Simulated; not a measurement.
A short convergence ladder for Ni (P6_3/mmc, 2 atoms in the cell)

```
CELL_PARAMETERS angstrom
      2.45536     0.00000     0.00000
     -1.22768     2.12641     0.00000
      0.00000     0.00000     4.08503
ATOMIC_POSITIONS crystal
  Ni 0.33333 0.66667 0.25000
  Ni 0.66667 0.33333 0.75000
```
Moments meant for the start (each program seeds them in its own way; μB, in the order of the atoms Ni Ni): 2.0 2.0.

Base method: LDA (PW92), default PAW files made with PBE (plane waves).

Base settings: basis.ecutwfc = 30.9 Ry; kpoints.mp_grid.grid = 15 15 8; hamiltonian.xc = lda; hamiltonian.pseudopotentials = {kind: paw} (the program's default PAW files); magnetization.spin_polarized = true; scf.occupations.method = gaussian; scf.occupations.width = 0.0073 Ry.

**The force threshold of a relaxation**

On Ni (P-3m1, 2 atoms in the cell): one atom moved by 0.15 angstrom.

In this ladder: relax = atoms.

The mesh stays at the base's, so the ladder's end is converged at best in this setting alone.

Only quantities that move along the ladder and can be compared are tabulated.

```tsv
relax.f_tol	largest force left (eV/Å)	relaxation steps
0.2 eV/Å	0.0074	4
0.1 eV/Å	0.0075	4
0.05 eV/Å	0.0076	4
0.03 eV/Å	0.0076	4
0.02 eV/Å	0.0077	4
0.01 eV/Å	0.0077	4
0.005 eV/Å	0.0000	5
0.002 eV/Å	0.0000	5
0.001 eV/Å	0.0000	6
```

Coarsest relax.f_tol that holds the largest force left within 0.005 eV/Å of the last step, with all finer ones: 0.005 eV/Å; the step before is off by 0.0076 eV/Å.

On the base run: the starting cell comes from a database of computed structures (which also holds hypothetical and non-ambient phases and stackings), without a prior relaxation at this level. Its lattice was rescaled by up to half a per cent. The magnetic order is the one reached from the typed start; others were not searched systematically. In the base run, with a pressure of about -13 GPa the cell is away from its equilibrium volume at this level.

Keys are those of the program.
